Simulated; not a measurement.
## Several settings converged on AlH3 (R-3c, 8 atoms in the cell)

```
AlH3
1.0
    2.21472     1.27867     3.92305
   -2.21472     1.27867     3.92305
    0.00000    -2.55734     3.92305
Al H
2 6
Direct
  0.00000   0.00000   0.00000
  0.50000   0.50000   0.50000
  0.88262   0.25000   0.61738
  0.11738   0.75000   0.38262
  0.61738   0.88262   0.25000
  0.38262   0.11738   0.75000
  0.25000   0.61738   0.88262
  0.75000   0.38262   0.11738
```

Base method: LDA (PW92), default PAW files made with PBE (plane waves).

Base settings: basis.ecutwfc = 420 eV; kpoints.mp_grid.grid = 7 7 7; hamiltonian.xc = lda; hamiltonian.pseudopotentials = {kind: paw} (the program's default PAW files); scf.occupations.method = fixed.

The count of work is k-points × plane waves × bands × iterations; it is no time. Core times come from one kind of shared machine, to one figure; runs under 30 s give none.

**The dielectric constant against the mesh**

In this ladder: dielectric = true; dielectric.field_mesh = kpoints.

Only quantities that move along the ladder and can be compared are tabulated.

| kpoints.mp_grid.grid | mean ε∞ | core time / last (rough) |
|---|---|---|
| 3 3 3 | 4.564 | – |
| 4 4 4 | 4.747 | – |
| 5 5 5 | 4.827 | – |
| 6 6 6 | 4.860 | – |
| 7 7 7 | 4.872 | – |
| 9 9 9 | 4.880 | 0.1 |
| 11 11 11 | 4.881 | 0.2 |
| 13 13 13 | 4.881 | 0.4 |
| 17 17 17 | 4.881 | 1 |

Coarsest kpoints.mp_grid.grid that holds the mean ε∞ within 0.01 of the last step, with all finer ones: 7 7 7; the step before is off by 0.021.

**The size of the supercell around a displaced atom**

On AlH3 (R-3c, 8 atoms in the cell), and larger cells.

In this ladder: scf.occupations.method = fermi_dirac; scf.occupations.width = 0.05 eV.

Steps: 1 x 1 x 1 supercell, one Al atom moved by 0.02 angstrom along z; 2 x 1 x 1 supercell, one Al atom moved by 0.02 angstrom along z; then the same in 2 x 2 x 1, 2 x 2 x 2 and 3 x 2 x 2 supercells, with the mesh thinned in proportion. The last step lengthens the cell along one axis only.

Only quantities that move along the ladder and can be compared are tabulated.

```csv
atoms,largest change of a force by the displacement (eV/Å),count of work / last,core time / last (rough)
8,0.2561,0.016,–
16,0.2485,0.11,–
32,0.2473,0.25,0.1
64,0.2601,0.24,0.1
96,0.2603,1.0,1
```

Smallest size that holds the largest change of a force by the displacement within 0.001 eV/Å of the last step, with all finer ones: 64, at 0.24 of the last step's count of work and about 0.1 of the last step's time; the step before is off by 0.013 eV/Å.

On the base run: the starting cell comes from a database of computed structures (which also holds hypothetical and non-ambient phases and stackings), without a prior relaxation at this level. Its lattice was rescaled by up to half a per cent.

Keys are those of the program.
